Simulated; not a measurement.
Take HgS in the zinc blende structure (space group F-43m, No. 216) as the base.

```
HgS
1.0
    0.00000     2.99579     2.99579
    2.99579     0.00000     2.99579
    2.99579     2.99579     0.00000
Hg S
1 1
Direct
  0.00000   0.00000   0.00000
  0.25000   0.25000   0.25000
```

Cartesian axes are those of the cell as printed.

Method: PBE, no spin-orbit coupling.

For the base:

| Property | Value |
|---|---|
| Volume per atom | 26.89 Å³ |
| Pressure | 0.0 GPa |

One thing is altered: biaxial strain −2.50 %, plane normal [111], relaxed out of plane (Cartesian); in-plane vectors clamped, the third vector and the atoms free.

**Question.** What happens to the energy relative to the base, volume per atom and pressure?

**Answer.** The energy grows by 9.2 meV/atom; the volume per atom drops by 0.77 Å³ to 26.12 Å³; the pressure (mean of the normal stresses, compression positive) goes from zero to 1.4 GPa.

A case with no gap was solved on a k-mesh chosen for an insulator, which is coarse for it. No phonon test of stability was made. The final runs are not spin-polarised.
